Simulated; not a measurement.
An input (Kohn–Sham DFT with the PBEsol functional, run with PAW and 420 eV plane waves, no spin-orbit coupling):

Input:
```yaml
crystal:
  lattice:
    - [0, 2.9961613177, 2.9961613177]
    - [2.9961613177, 0, 2.9961613177]
    - [2.9961613177, 2.9961613177, 0]
  atoms:
    - { symbol: Os, position: [0, 0, 0] }
    - { symbol: Se, position: [0.25, 0.25, 0.25] }
    - { symbol: Se, position: [0.75, 0.75, 0.75] }
basis: { ecutwfc: 420, ecutrho_ratio: 4, xc_grid: 2, fft_grid_basis: typed }
kpoints: { mp_grid: { grid: [13, 13, 13] } }
hamiltonian:
  xc: pbesol
  dispersion: none
  pseudopotentials: { kind: paw }
scf: { occupations: { method: fermi_dirac, width: 0.05 }, convergence: { dr2_threshold: 0.0000000003 } }
output: { forces: true, stress: true }
checkpoint: { write: state.ck, write_every: 1000 }
```

Which symmetry and how many k-points will the program report, and about how many plane waves at Γ?

Space group Fm-3m (ITA 225) with 48 operations, k-points 84 of 2197, and 1067 plane waves at Γ.

No phonon test of stability was made. The final runs are not spin-polarised. The cell was made from a fluorite-type cell of WSe2 (not its real, layered structure) by this change: W → Os; the result is a hypothetical phase, not in the database extracts checked.
